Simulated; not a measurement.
**Response to strain in NiGe**

Take NiGe (space group Pnma, No. 62; a = 5.407 Å, b = 3.473 Å, c = 5.847 Å; non-magnetic) as the base. Axes: x, y, z lie along a, b, c of the conventional cell.

Strains are applied to the cell and any free atomic positions relax; under biaxial strain the out-of-plane vector relaxes too.

Levels (PAW): PBE (420 eV, no SOC); r2SCAN (500 eV, no SOC).

The base cell above is that of PBE; each level relaxes its own structures.

Notes on the quantities. pressure: mean of the normal stresses, compression positive.

```json
[
 {"case": "biaxial strain +1.82 %, plane normal [001], relaxed out of plane", "pressure, PBE": "-2.3 GPa", "pressure, r2SCAN": "?"},
 {"case": "biaxial strain +2.41 %, plane normal [001], relaxed out of plane", "pressure, PBE": "-2.9 GPa", "pressure, r2SCAN": "?"},
 {"case": "isotropic strain −5.34 %", "pressure, PBE": "33.2 GPa", "pressure, r2SCAN": "36.8 GPa"},
 {"case": "strain tensor (xx, yy, zz, yz, xz, xy) = (+0.81, +1.11, +1.00, −0.90, −0.52, +1.14) %", "pressure, PBE": "-3.5 GPa", "pressure, r2SCAN": "-3.9 GPa"}
]
```

Problem. Complete the table.

Solution. 
- biaxial strain +1.82 %, plane normal [001], relaxed out of plane, pressure, r2SCAN: -2.9 GPa
- biaxial strain +2.41 %, plane normal [001], relaxed out of plane, pressure, r2SCAN: -3.6 GPa

The two levels differ by at most about 3.6 GPa. They put the cases in the same order.

Without a gap, meshes like the base's 9×13×8 leave anisotropic stresses uncertain by several tenths of a GPa, and small strain energies with them. No phonon test of stability was made. Seeded moments were not kept for the base. The final runs are not spin-polarised.
